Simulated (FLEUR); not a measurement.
Worked example: self-consistent single point of SnTe (Fm-3m, 2 atoms in the cell) in FLEUR.

Method of the run: PBE, all-electron FLAPW (FLEUR), scalar-relativistic valence with spin-orbit coupling in second variation (FLEUR).

```
SnTe
1.0
    0.00000     3.09364     3.09364
    3.09364     0.00000     3.09364
    3.09364     3.09364     0.00000
Sn Te
1 1
Cartesian
  0.00000   0.00000   0.00000
  3.09364   3.09364   3.09364
```

Reference input (self-consistent single point, DFT, PBE, all-electron FLAPW (FLEUR), scalar-relativistic valence): Kmax = 3.8 1/bohr; GmaxXC = 15.2 1/bohr; xcFunctional = pbe; jspins = 1; l_soc = F; mode = hist; fermiSmearingEnergy = 0.00036749 Htr; mesh (inpgen div1-3) = 5 5 5; inpgen gamma flag = false; Gmax = 15.2 1/bohr; numbands = 0; maxIterBroyd = 25. This run's input differs from it in these lines:

```diff
@@ -15,2 +15,3 @@
 &kpt div1=5 div2=5 div3=5 /
+&soc 0.0 0.0 /
 &end /
@@ -28,5 +29,5 @@
       <magnetism jspins="1"/>
-      <soc l_soc="F" theta="0.0" phi="0.0" spav="F"/>
+      <soc l_soc="T" theta="0.0" phi="0.0" spav="F"/>
       <expertModes spex="0" secvar="F"/>
-      <geometryOptimization l_f="T" forcealpha="1.0" forcemix="BFGS" epsdisp="0.00001" epsforce="0.00001"/>
+      <geometryOptimization l_f="F" forcealpha="1.0" forcemix="BFGS" epsdisp="0.00001" epsforce="0.00001"/>
       <ldaU l_linMix="F" mixParam="0.05" spinf="1.0"/>
```

Output (repeated stretches shortened):

```
 Iteration:     1   Distance:       2.98201997 me/bohr^3
 Iteration:     2   Distance:       2.77993101 me/bohr^3
 Iteration:     3   Distance:       1.34733375 me/bohr^3
 Iteration:     4   Distance:       0.44877269 me/bohr^3
 Iteration:     5   Distance:       0.36940897 me/bohr^3
   [... 91 lines left out ...]
 Iteration:    97   Distance:       0.00001088 me/bohr^3
 Iteration:    98   Distance:       0.00001031 me/bohr^3
 Iteration:    99   Distance:       0.00005023 me/bohr^3
 Iteration:   100   Distance:       0.00001074 me/bohr^3
 Run finished successfully
 Stop message:
   all done

[file out, last iteration]
             iter=    100
[...]
          total density-effective poten   -2.1548650183E+04
          total charge density-energy d   -3.4157999196E+02
 Updated energy parameters for spin:           1
[...]
 fermi energy and band-weighting factors:
   [... 9 lines left out ...]

[...]
FERMIE:
   [... lines left out ...]
          first approx. to ef    (T=0)  :   0.279643 htr   (energy of the highest occ. eigenvalue)
FERHIS:  Fermi-Energy by histogram:
          bandgap                     :   0.020076 htr
          charge neutrality (T=0)     :   0.000000    (zero if the highest occ. eigenvalue is "entirely" occupied)
 Direct bandgap for spin            1 :    2.0847310959656085E-002  Htr
   [... lines left out ...]
 ---->    total energy=                   -12976.0693114842 htr
 ---->    (input%tkb*entropy) TS=              0.0000000000 htr
 ---->    free energy=                    -12976.0693114842 htr
      extrapolation for T->0
 ---->    total electron energy=          -12976.0693114842 htr
 ***** TOTAL FORCES ON ATOMS *****
 TOTAL FORCE FOR ATOM TYPE=  1  X=  0.000   Y=  0.000   Z=  0.000
                       FX_TOT= 0.000000 FY_TOT= 0.000000 FZ_TOT= 0.000000
 TOTAL FORCE FOR ATOM TYPE=  2  X=  5.846   Y=  5.846   Z=  5.846
                       FX_TOT= 0.000000 FY_TOT= 0.000000 FZ_TOT= 0.000000
No new postions, force convergence required= 0.00001; max force distance= 0.00000
---->    distance of charge densities for spin  1                 it=  100:     0.000011 me/bohr**3
GENERALIZED ANDERSON MIXING: alpha=   0.05000 History-length=3
     ******* it=100  is completed********
```

The run ended unconverged after 100 iterations. The printed band gaps are those on the 5 × 5 × 5 mesh, which misses the L point. SnTe's band edges lie at or near L, so its true gap at this level is much smaller. 

The starting cell has typed, rounded lattice constants, without a prior relaxation at this level. Its lattice was rescaled by a random factor within 2.5 % of one. Values depend on the basis (sphere radii, cutoffs, local orbitals), which need not be converged.

Cost on one core of a shared machine: roughly 10 min.
